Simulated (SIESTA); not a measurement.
Worked example: self-consistent single point of Mg (P-1, 2 atoms in the cell) in SIESTA.

Method of the run: GGA PBE, numerical atomic orbitals TZP, PseudoDojo PBE standard norm-conserving potentials (rewritten from UPF to PSML) run with SIESTA.

The change in words: atoms moved at random. Reference geometry:
```
CELL_PARAMETERS angstrom
      3.21167     0.00000     0.00000
     -1.60583     2.78139     0.00000
      0.00000     0.00000     5.20547
ATOMIC_POSITIONS crystal
  Mg 0.33333 0.66667 0.25000
  Mg 0.66667 0.33333 0.75000
```

Reference input (self-consistent single point, DFT, GGA PBE, numerical atomic orbitals TZP, PseudoDojo PBE standard norm-conserving potentials (rewritten from UPF to PSML)): XC.functional = GGA; XC.authors = PBE; potentials = PseudoDojo PBE standard; PAO.BasisSize = TZP; PAO.EnergyShift = 0.005 Ry; MeshCutoff = 350 Ry; kgrid.MonkhorstPack = 12 12 7; OccupationFunction = MP; OccupationMPOrder = 0; ElectronicTemperature = 0.1 eV; MaxSCFIterations = 150; SCF.Mixer.Method = Pulay. This run's input differs from it in these lines:

```diff
@@ -17,4 +17,4 @@
 %block AtomicCoordinatesAndAtomicSpecies
-    -0.000003035    3.504042796    2.459225800  1
-     3.034591386    1.752018770    7.377677401  1
+     0.001929998    3.468128128    2.471433397  1
+     3.032658353    1.787933439    7.365469804  1
 %endblock AtomicCoordinatesAndAtomicSpecies
```

The program printed (abridged):

```
        iscf     Eharris(eV)        E_KS(eV)     FreeEng(eV)     dDmax    Ef(eV) dHmax(eV)
   scf:    1    -3225.965559    -3231.292260    -3231.296693  1.316052 -3.274608  2.812382
   scf:    2    -3231.323079    -3231.307790    -3231.312211  0.031299 -3.296003  2.177906
   scf:    3    -3231.349937    -3231.330179    -3231.334577  0.098770 -3.368317  0.010852
   scf:    4    -3231.330178    -3231.330179    -3231.334576  0.000405 -3.372034  0.021410
   scf:    5    -3231.330175    -3231.330178    -3231.334573  0.003375 -3.372290  0.035512
   scf:    6    -3231.330189    -3231.330184    -3231.334580  0.001915 -3.372644  0.000763
mix: Pulay -- inversion failed, > SVD [rank/size] 3 / 5
   scf:    7    -3231.330184    -3231.330184    -3231.334580  0.000041 -3.372637  0.000006
   scf:    8    -3231.330184    -3231.330184    -3231.334580  0.000004 -3.372637  0.000015
SCF Convergence by DM+H criterion
max |DM_out - DM_in|         :     0.0000038474
max |H_out - H_in|      (eV) :     0.0000152916
SCF cycle converged after 8 iterations

Using DM_out to compute the final energy and forces

siesta: E_KS(eV) =            -3231.3302

siesta: E_KS - E_eggbox =     -3231.3302

siesta: Atomic forces (eV/Ang):
     1    0.001058    0.020400   -0.053033
     2   -0.001057   -0.020400    0.053033
   Tot    0.000000    0.000000   -0.000000
   Max    0.053033
   Res    0.032812    sqrt( Sum f_i^2 / 3N )
   Max    0.053033    constrained

Stress tensor Voigt[x,y,z,yz,xz,xy] (kbar):      -19.68      -15.66       -7.94        0.24       -0.03        0.65
(Free)E + p*V (eV/cell)    -3230.9159
Target enthalpy (eV/cell)    -3231.3346

siesta: Program's energy decomposition (eV):
siesta: FreeEng =     -3231.334580

   [... lines left out ...]
siesta: Cell volume =         46.499900 Ang**3
siesta:          14.42565865         12.65937912  kBar
   [... lines left out ...]
               3pz     3px
   1 10.000   1.998   1.188  -0.953   0.825   2.016   2.014   2.016   0.307
              0.277   0.313
   2 10.000   1.998   1.188  -0.953   0.825   2.016   2.014   2.016   0.307
              0.277   0.313

mulliken: Qtot =       20.000

Mulliken Atomic Populations:
Atom #   charge [q] valence [e]  Species
     1     0.000000   10.000000  Mg
     2    -0.000000   10.000000  Mg
 Total    -0.000000
```

The run converged in 8 iterations. Against the reference run the free energy stays essentially unchanged (within 1 meV/atom), the pressure hardly changes (1.41 to 1.44 GPa) and the largest force goes from 0.000 to 0.057 eV/Å.

The starting cell comes from a database of computed structures (which also holds hypothetical and non-ambient phases and stackings), without a prior relaxation at this level. Its lattice was rescaled by a random factor within 2.5 % of one. For this run, on top of that: atoms moved at random. Values carry the incompleteness of an atom-centred basis.
